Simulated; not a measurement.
# Rh: strain along the normal

Rh (fcc, Fm-3m, 13.238 Å³/atom at rest) under an equal strain ε in the (111) plane with the normal axis free, as in a coherent film. LDA in a plane-wave DFT program (PAW, default set), 420 eV, 30×30×30 Γ-centred mesh, Fermi-Dirac smearing 0.10 eV; ions are relaxed within the symmetry of each cell.

Here s stands for strain and y for normal strain.

| strain (%) | normal strain (%) |
|---|---|
| -2.50 | ? |
| -1.25 | 0.71 |
| -0.83 | 0.47 |
| -0.42 | 0.23 |
| 0.00 | 0.00 |
| 0.42 | -0.23 |
| 0.83 | -0.46 |
| 1.25 | -0.69 |

Problem. Using a straight line, estimate the missing y at s = -2.50 from the other rows, showing the fit.

Solution. Means: s 0, y 0.004. About the means, the sum of products is -2.7151 and the sum of squares of s is 4.8556; the slope is their ratio. Least squares gives y = 0.004 - 0.5592·s. Residuals (row less fit): 0.007, 0.002, -0.009, -0.004, 0.001, 0.000, 0.005; standard error 0.006 (degrees of freedom: 5). The slope, -0.56 ± 0.00, is the elastic response of the normal axis. At the withheld row, y = 0.004 - 0.5592 × (-2.50) = 1.402%. The calculation gives 1.44%, 0.038% above the prediction (1.8 % of the range of y in the table). The row lies outside the fitted rows, so this is an extrapolation. The residuals of the fitted rows hold rounding and a slight curvature: they are positive at both ends and negative at zero strain.

One order more, fitted to all 13 runs of the series, follows each within 0.01, so the miss is the next term of a smooth law. In a metal these values are sensitive to mesh and smearing; energies are taken to zero smearing, stresses follow the free energy. Rows are the converged runs of the series near zero and its far end; series whose fitted rows scatter by over a few per cent of the range, as at a crossing or softening among them, aren't shown in this form. Most that stay on the fit to the last digits aren't either.
